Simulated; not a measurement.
Cubic perovskite CsHgBr₃ (idealised or unconfirmed structure) was calculated with LDA (plane waves, PAW).

Numerical settings: plane-wave cutoff 520 eV, 10×10×10 k mesh, Fermi–Dirac smearing 0.05 eV, scalar-relativistic PAW data made under PBE.

The volume scan:

```json
[
 {"V (Å³/atom)": "30.283", "E − E_lowest (meV/atom)": "14.57", "P (GPa)": "2.554"},
 {"V (Å³/atom)": "30.927", "E − E_lowest (meV/atom)": "6.25", "P (GPa)": "1.602"},
 {"V (Å³/atom)": "31.571", "E − E_lowest (meV/atom)": "1.53", "P (GPa)": "0.761"},
 {"V (Å³/atom)": "32.216", "E − E_lowest (meV/atom)": "0.00", "P (GPa)": "0.017"},
 {"V (Å³/atom)": "32.860", "E − E_lowest (meV/atom)": "1.28", "P (GPa)": "-0.640"},
 {"V (Å³/atom)": "33.504", "E − E_lowest (meV/atom)": "5.04", "P (GPa)": "-1.219"},
 {"V (Å³/atom)": "34.149", "E − E_lowest (meV/atom)": "11.00", "P (GPa)": "-1.731"}
]
```

Estimate the bulk modulus from the pressures at 31.571 and 32.860 Å³/atom, and compare it with a fit to all energies.

B = −V dP/dV. Between V = 31.571 and 32.860 Å³/atom, dP/dV = (-0.640 − (0.761))/(32.860 − 31.571) = -1.09 GPa per Å³/atom; at the midpoint 32.215 Å³/atom this gives B ≈ 35.0 GPa. The third-order Birch–Murnaghan fit gives V0 = 32.232 Å³/atom, B0 = 34.8 GPa, B′ = 5.2, which lies within 1 % of that estimate.

Note: the relaxation could not lower the start's symmetry, so the cell can be a saddle point above a distorted one.

Spin–orbit coupling is not included; it can shift volumes and moduli of such heavy elements.

The program is a first-principles code.
